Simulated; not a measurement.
Band offset of AlN/GaN (001) on SiC by the potential line-up, from a (001) superlattice of 11 double layers of AlN and 9 of GaN (both in the zinc blende type), in-plane lattice that of SiC; the cell holds Al11N20Ga9 (AlN and GaN held in this type, which need not be the stable form). Offsets are the edge of GaN less that of AlN.

Values marked by level come from PBE (plane waves to 420 eV, PAW); r2SCAN (plane waves to 500 eV, PAW); HSE06 (plane waves to 420 eV, PAW). Geometries and values that name no level are of the first. Scalar-relativistic, without spin–orbit coupling; PBE gaps are too small against experiment. Its k-point mesh 8×8×1, Fermi–Dirac width 0.01 eV. HSE06 ran on meshes of its own (6×6×5, 6×6×4); its edges and gaps are taken over the mesh and over extra points off it, mostly where PBE has its edges.

```
quantity (eV)                                          AlN    GaN
---------------------------------------------------  -----  -----
valence edge over the bulk's mean potential (HSE06)  2.550  3.790
conduction edge over the same (HSE06)                7.054  6.681
```

In the superlattice the mean electrostatic potential energy in GaN lies -0.236 eV against that in AlN (PBE).

Q: Work out the offsets and the type of alignment.

A: Valence: 3.790 − (2.550) + (-0.236) = +1.00 eV. Conduction: 6.681 − (7.054) + (-0.236) = -0.61 eV. The junction is type I (straddling).
